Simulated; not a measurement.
Step 1 of the relaxation of P on the Ta site in bcc Ta, charge 0: positions (Å) and forces (eV/Å). The numbers are results of PBE, PAW (plane waves to 420 eV), not measurements. 4×4×4 shifted k-points, no spin polarisation. The relaxation began from host sites. No random moves were made, so the site's symmetry is held.

```
54
Lattice="9.9571 0.0000 0.0000 0.0000 9.9571 0.0000 0.0000 0.0000 9.9571" Properties=species:S:1:pos:R:3:forces:R:3 pbc="T T T"
P      0.0000     0.0000     0.0000    0.0000    0.0000    0.0000
Ta     1.6595     1.6595     1.6595   -0.1596   -0.1596   -0.1596
Ta     0.0000     0.0000     3.3190    0.0000    0.0000    0.0059
Ta     1.6595     1.6595     4.9785   -0.0351   -0.0351    0.0000
Ta     0.0000     0.0000     6.6381    0.0000    0.0000   -0.0059
Ta     1.6595     1.6595     8.2976   -0.1596   -0.1596    0.1596
Ta     0.0000     3.3190     0.0000    0.0000    0.0059    0.0000
Ta     1.6595     4.9785     1.6595   -0.0351    0.0000   -0.0351
Ta     0.0000     3.3190     3.3190    0.0000   -0.0439   -0.0439
Ta     1.6595     4.9785     4.9785   -0.0439    0.0000    0.0000
Ta     0.0000     3.3190     6.6381    0.0000   -0.0439    0.0439
Ta     1.6595     4.9785     8.2976   -0.0351    0.0000    0.0351
Ta     0.0000     6.6381     0.0000    0.0000   -0.0059    0.0000
Ta     1.6595     8.2976     1.6595   -0.1596    0.1596   -0.1596
Ta     0.0000     6.6381     3.3190    0.0000    0.0439   -0.0439
Ta     1.6595     8.2976     4.9785   -0.0351    0.0351    0.0000
Ta     0.0000     6.6381     6.6381    0.0000    0.0439    0.0439
Ta     1.6595     8.2976     8.2976   -0.1596    0.1596    0.1596
Ta     3.3190     0.0000     0.0000    0.0059    0.0000    0.0000
Ta     4.9785     1.6595     1.6595    0.0000   -0.0351   -0.0351
Ta     3.3190     0.0000     3.3190   -0.0439    0.0000   -0.0439
Ta     4.9785     1.6595     4.9785    0.0000   -0.0439    0.0000
Ta     3.3190     0.0000     6.6381   -0.0439    0.0000    0.0439
Ta     4.9785     1.6595     8.2976    0.0000   -0.0351    0.0351
Ta     3.3190     3.3190     0.0000   -0.0439   -0.0439    0.0000
Ta     4.9785     4.9785     1.6595    0.0000    0.0000   -0.0439
Ta     3.3190     3.3190     3.3190   -0.0128   -0.0128   -0.0128
Ta     4.9785     4.9785     4.9785    0.0000    0.0000    0.0000
Ta     3.3190     3.3190     6.6381   -0.0128   -0.0128    0.0128
Ta     4.9785     4.9785     8.2976    0.0000    0.0000    0.0439
Ta     3.3190     6.6381     0.0000   -0.0439    0.0439    0.0000
Ta     4.9785     8.2976     1.6595    0.0000    0.0351   -0.0351
Ta     3.3190     6.6381     3.3190   -0.0128    0.0128   -0.0128
Ta     4.9785     8.2976     4.9785    0.0000    0.0439    0.0000
Ta     3.3190     6.6381     6.6381   -0.0128    0.0128    0.0128
Ta     4.9785     8.2976     8.2976    0.0000    0.0351    0.0351
Ta     6.6381     0.0000     0.0000   -0.0059    0.0000    0.0000
Ta     8.2976     1.6595     1.6595    0.1596   -0.1596   -0.1596
Ta     6.6381     0.0000     3.3190    0.0439    0.0000   -0.0439
Ta     8.2976     1.6595     4.9785    0.0351   -0.0351    0.0000
Ta     6.6381     0.0000     6.6381    0.0439    0.0000    0.0439
Ta     8.2976     1.6595     8.2976    0.1596   -0.1596    0.1596
Ta     6.6381     3.3190     0.0000    0.0439   -0.0439    0.0000
Ta     8.2976     4.9785     1.6595    0.0351    0.0000   -0.0351
Ta     6.6381     3.3190     3.3190    0.0128   -0.0128   -0.0128
Ta     8.2976     4.9785     4.9785    0.0439    0.0000    0.0000
Ta     6.6381     3.3190     6.6381    0.0128   -0.0128    0.0128
Ta     8.2976     4.9785     8.2976    0.0351    0.0000    0.0351
Ta     6.6381     6.6381     0.0000    0.0439    0.0439    0.0000
Ta     8.2976     8.2976     1.6595    0.1596    0.1596   -0.1596
Ta     6.6381     6.6381     3.3190    0.0128    0.0128   -0.0128
Ta     8.2976     8.2976     4.9785    0.0351    0.0351    0.0000
Ta     6.6381     6.6381     6.6381    0.0128    0.0128    0.0128
Ta     8.2976     8.2976     8.2976    0.1596    0.1596    0.1596
```

The cell's energy here lies 0.046 eV above the relaxed end, reached after 3 steps.
